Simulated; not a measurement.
Band offset of AlN/MgO (10-10) on AlN by the potential line-up, from a (10-10) superlattice of 5 layers of AlN and 3 of MgO (both in the wurtzite type), in-plane lattice that of AlN; the cell holds Al10N10Mg6O6 (MgO held in this type, which need not be the stable form). Offsets are the edge of MgO less that of AlN.

Values marked by level come from PBE (plane waves to 420 eV, PAW); HSE06 (plane waves to 420 eV, PAW). Geometries and values that name no level are of the first. No spin–orbit coupling; PBE gaps are too small against experiment. Its k-point mesh 8×5×1, Fermi–Dirac width 0.01 eV. HSE06 ran on meshes of its own (6×4×4); its edges and gaps are taken over the mesh and over extra points off it, mostly where PBE has its edges.

| quantity (eV) | AlN | MgO |
|---|---|---|
| valence edge over the bulk's mean potential (HSE06) | 2.729 | 1.515 |
| conduction edge over the same (HSE06) | 8.110 | 6.677 |

In the superlattice the mean electrostatic potential energy in MgO lies -0.885 eV against that in AlN (PBE).

Q: Work out the offsets and the type of alignment.

A: Valence: 1.515 − (2.729) + (-0.885) = -2.10 eV. Conduction: 6.677 − (8.110) + (-0.885) = -2.32 eV. The junction is type II (staggered).
